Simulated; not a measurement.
Start from InSb in the zinc blende structure (space group F-43m, No. 216; a = 6.450 Å). Axes: x, y, z lie along the cube axes.

The values are results of LDA/PAW, spin-orbit coupling left out, not measurements.

Base values:

```
Property   Result
--------  -------
Pressure  0.0 GPa
```

Perturbation: biaxial strain +0.83 %, plane normal [111], relaxed out of plane (Cartesian); in-plane vectors clamped, the third vector and the atoms free.

Task: What does the calculation give for the valley order, pressure and energy relative to the base after the change?

Result: The valley order (the lowest conduction-band minima on the path, energy above the VBM, named in the base's zone) is Γ 0.03 eV; L along [111] 0.26 eV; L along [1-1-1] 0.41 eV; a point along [001], about 0.8 Å⁻¹ from Γ 1.09 eV; the pressure (mean of the normal stresses, compression positive) goes from zero to -0.5 GPa; the energy goes up by 1.4 meV/atom.

Spin-orbit coupling, missing from the scalar runs, can matter with Sb. No phonon test of stability was made. The final runs are not spin-polarised. LDA wrongly closes the gap of unstrained InSb: the s-like level at Γ, the conduction-band minimum in the real material, falls below the p-like valence top. The Γ entry above is therefore a p-like level split off by the strain, not the usual s-like valley, and energies above the VBM are too low as a guide to the real valleys.
